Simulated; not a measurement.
The reference is TaC in the rock salt structure (space group Fm-3m, No. 225; a = 4.463 Å).

Computed with DFT with r2SCAN, PAW potentials and a 500 eV plane-wave cutoff, scalar-relativistic without spin-orbit coupling, earlier PAW set.

Before the change:

| Item | Value |
|---|---|
| Lattice parameter a | 4.463 Å |

Modification: Nb takes the place of Ta on all its sites; the structure is relaxed again.

Question: Predict the new lattice parameter a.

Answer: The lattice parameter a rises by 0.019 Å (4.463 Å → 4.482 Å).

Stability against distortions was not tested. The final runs are not spin-polarised. An odd electron count without spin: NbC and TaC.
